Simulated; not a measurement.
InHO₂ (space group Pnnm, No. 58; a cell from a computed database, its experimental status unchecked)

```cif
data_H2In2O4
_chemical_formula_sum 'In2 H2 O4'
_space_group_name_H-M_alt 'P 1'
_space_group_IT_number 1
_cell_length_a 4.52130
_cell_length_b 5.28244
_cell_length_c 3.28735
_cell_angle_alpha 90.000
_cell_angle_beta 90.000
_cell_angle_gamma 90.000
loop_
_space_group_symop_operation_xyz
  'x, y, z'
loop_
_atom_site_label
_atom_site_type_symbol
_atom_site_fract_x
_atom_site_fract_y
_atom_site_fract_z
_atom_site_occupancy
In1 In 0.50000 0.50000 0.50000 1
In2 In 0.00000 0.00000 0.00000 1
H1 H 0.50000 0.00000 0.50000 1
H2 H 0.00000 0.50000 0.00000 1
O1 O 0.27900 0.86895 0.50000 1
O2 O 0.72100 0.13105 0.50000 1
O3 O 0.77900 0.63105 0.00000 1
O4 O 0.22100 0.36895 0.00000 1
```

The values are results of PBEsol, no spin-orbit coupling, not measurements. Settings: 7×6×10 k-points, 0.05 eV Fermi–Dirac smearing.

```json
{
 "volume_per_atom": "9.81 Å³",
 "density": "6.25 g/cm³",
 "band_gap": "1.98 eV, direct at Γ",
 "Lowest conduction-band minima above the VBM": "Γ 1.98 eV",
 "total_energy": "-1665.868 eV/atom (σ→0; compares only within this code and set-up)"
}
```

Symmetry holds each H midway between two O atoms (1.22 Å from both); off-centre hydrogen, with one short and one long O–H distance, was not tried, and whether this cell is dynamically stable was not tested.
